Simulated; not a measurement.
Base system: MgSe in the rock salt structure (space group Fm-3m, No. 225; a = 5.391 Å). Axes: x, y, z lie along the cube axes.

The values are results of LDA/PAW, no spin-orbit coupling, not measurements.

Perturbation: the cell is stretched by 1.00 % along z with no lateral relaxation; the atoms relax in the strained cell.

Question: Predict the stress tensor and what it implies for the stiffness.

Answer: Stress of the strained cell less that of the base (GPa, compression positive):
```
  -0.35    0.00    0.00
   0.00   -0.35    0.00
   0.00    0.00   -1.28
```

Then −Δσ_ii/ε with ε = 0.0100 gives relaxed-ion elastic constants: C33 ≈ 128 GPa, C13 ≈ 35 GPa and C23 ≈ 35 GPa.

Stability against distortions was not tested.
